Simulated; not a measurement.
Take Ni3Sn4 (space group C2/m, No. 12; non-magnetic) as the base.

```
CELL_PARAMETERS angstrom
      6.15365    -2.04983     0.00000
      6.15365     2.04983     0.00000
     -1.37363     0.00000     5.08993
ATOMIC_POSITIONS crystal
  Ni 0.00000 0.00000 0.00000
  Ni 0.78393 0.78393 0.66394
  Ni 0.21607 0.21607 0.33606
  Sn 0.57245 0.57245 0.31293
  Sn 0.42755 0.42755 0.68707
  Sn 0.82848 0.82848 0.18808
  Sn 0.17152 0.17152 0.81192
```

Cartesian axes are those of the cell as printed.

All numbers come from PBE (plane waves to 420 eV, PAW, no SOC), earlier PAW set.

Before the change:

Pressure: 0.0 GPa
Volume per atom: 18.34 Å³
Band gap: zero

It is then changed as follows: biaxial strain +4.04 %, plane normal [001], relaxed out of plane (Cartesian); in-plane vectors clamped, the third vector and the atoms free.

Q: Estimate the effect on the pressure.

A: The pressure (mean of the normal stresses, compression positive) goes from zero to -3.7 GPa.

Q: What happens to the volume per atom?

A: The volume per atom goes up by 0.904 Å³ (18.34 Å³ → 19.25 Å³).

Q: What does the calculation give for the band gap after the change?

A: The band gap remains zero.

No phonon test of stability was made. Starting moments died away, wholly or in part, for the base; another magnetic solution may exist. The final runs are not spin-polarised.

The program is a code for electronic structure.
